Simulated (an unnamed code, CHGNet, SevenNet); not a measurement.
CoGe (C2/m, No. 12, 8 atoms in the cell; start mp-21237): formation enthalpy by level of theory

No measured value is used here.

```tsv
level (code)	value (eV/atom)
CHGNet-r²SCAN	-0.145
SevenNet-0	-0.268
SevenNet-l3i5	-0.254
LDA (unnamed code)	-0.333
PBE (unnamed code)	-0.205
PBEsol (unnamed code)	-0.292
PBE-D3(BJ) (unnamed code)	-0.272
PBE-D4 (unnamed code)	-0.274
r²SCAN (unnamed code)	-0.061
r²SCAN-D4 (unnamed code)	-0.085
r²SCAN+rVV10 (unnamed code)	-0.085
```

CHGNet-r²SCAN, SevenNet-0, SevenNet-l3i5, LDA, PBE, PBEsol, PBE-D3(BJ), PBE-D4, r²SCAN, r²SCAN-D4, r²SCAN+rVV10: the relaxation could not lower the start's symmetry, so the cell can be a saddle point above a distorted one. Each level is taken at its own relaxed cell. The unnamed code's density-functional and Hartree–Fock values are scalar-relativistic unless marked +SOC, with PAW data made under PBE.

Machine-learned potentials (CHGNet-r²SCAN, SevenNet-0, SevenNet-l3i5) are trained on DFT data: a solid inside that data is no test of them.

A start named mp-… is a Materials Project structure, which need not be a measured phase.

The unnamed code is a first-principles code.
